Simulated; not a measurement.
Take YN in the rock salt structure (space group Fm-3m, No. 225; a = 4.856 Å) as the base.

Method: plane-wave PAW DFT at the PBEsol level (unnamed code 420 eV), scalar-relativistic without spin-orbit coupling.

For the base:

The lattice parameter a comes out as 4.856 Å and the band gap is 0.08 eV.

One thing is altered: full substitution Y → Al; the structure is relaxed again.

Question: What does the calculation give for the lattice parameter a after the change?

Answer: The lattice parameter a decreases by 0.811 Å, from 4.856 Å to 4.045 Å.

Question: Predict the new band gap.

Answer: The band gap grows by 4.47 eV (0.08 eV → 4.55 eV).

No phonon test of stability was made. For AlN in this form, whether it has been made was not checked. This is not the structure that AlN has at room temperature and ambient pressure. The zero or small gap of YN can change with the level of theory.
